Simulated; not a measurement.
BeSe (F-43m) under hydrostatic pressure: electron conductivity mass by r2SCAN with spin-orbit coupling, rigid bands (plane waves, PAW). The unloaded cell, whose axes the loads refer to:

```
CELL_PARAMETERS angstrom
      0.00000     2.58108     2.58108
      2.58108     0.00000     2.58108
      2.58108     2.58108     0.00000
ATOMIC_POSITIONS crystal
  Be 0.00000 0.00000 0.00000
  Se 0.25000 0.25000 0.25000
```

```tsv
hydrostatic pressure (GPa)	volume per atom (Å³)	electron conductivity mass (mₑ)
-2	17.65	0.361
0	17.20	?
2	16.79	0.350
5	16.25	0.344
10	15.51	0.335
```

Q: Fit a straight line to ln(electron conductivity mass) against the load over the rows given, and predict the row at 0 GPa.

A: The means are x̄ = 3.750 GPa and ȳ = -1.0574; Σ(x − x̄)(y − ȳ) = -0.4733 and Σ(x − x̄)² = 76.75, so the slope is -0.617 % per GPa, and the rows given lie within 0.33 % of the line. At 0 GPa the line gives 0.355 mₑ; the calculation gives 0.355 mₑ, 0.14 % from it.

Masses are for dilute carriers at 300 K, harmonic means over directions unless an axis is named. Stresses and pressures are the targets of the relaxation. The structure type is held at every load. Geometry: cell and atoms relaxed with r2SCAN.
